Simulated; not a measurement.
Consider CaF2 (space group Pmc2_1, No. 26; a = 3.470 Å, b = 4.105 Å, c = 5.876 Å; a cell from a computed database, not the ambient fluorite phase, its experimental status unchecked).

The other end (x = 1) is BaF$_{2}$ (space group Pmc2_1, No. 26; a hypothetical phase, not in the database extracts checked): 20.42 Å³/atom, gap 5.91 eV; this end may not be an ambient phase.

The values are results of an electronic-structure code, PBEsol, PAW, cutoff 420 eV, no SOC, not measurements.

Before the change:

```
Quantity           Result
---------------  --------
Volume per atom  13.95 Å³
Band gap          6.32 eV
```

Perturbation: Ba replaces 75.0 % of the Ca, ordered in a cell of 12 atoms (starting symmetry Cm) and fully relaxed.

Tabulated Pauling electronegativity and covalent radius: Ca 1.00, 1.76 Å; Ba 0.89, 2.15 Å.

Starting cell:

```
Ba3CaF8
1.0
    0.00000    -4.53512     0.00000
   -3.83277     0.00000     6.49100
   -3.83277     0.00000    -6.49100
Ba Ca F
3 1 8
Direct
  0.85591   0.35107   0.64893
  0.85591   0.85107   0.14893
  0.14409   0.10107   0.89893
  0.14409   0.60107   0.39893
  0.91143   0.23975   0.26025
  0.91143   0.73975   0.76025
  0.08857   0.98975   0.51025
  0.08857   0.48975   0.01025
  0.36754   0.42568   0.57432
  0.36754   0.92568   0.07432
  0.63246   0.17568   0.82432
  0.63246   0.67568   0.32432
```

### Question
Estimate the effect on the volume per atom, band gap, gap character and mixing energy.

### Answer
The volume per atom rises by 5.51 Å³ (13.95 Å³ → 19.46 Å³); the band gap falls by 0.515 eV (6.32 eV → 5.80 eV); the gap character (in this cell's own zone, which can be folded) is indirect, M₂ → Γ; the mixing energy amounts to +22 meV/atom (against an end that may be hypothetical).

The mixed cell relaxes to a more open structure than it starts from (18.80 Å³ → 19.46 Å³ per atom): Ca has five close F neighbours, against seven in the CaF2 cell. Part of the volume change is thus structural, not only Ba's larger size.

These are small ordered cells, not random alloys; other orderings at the same x differ. Whether these cells are dynamically stable was not tested. Labels are those of the standard path for the cell's own space group.
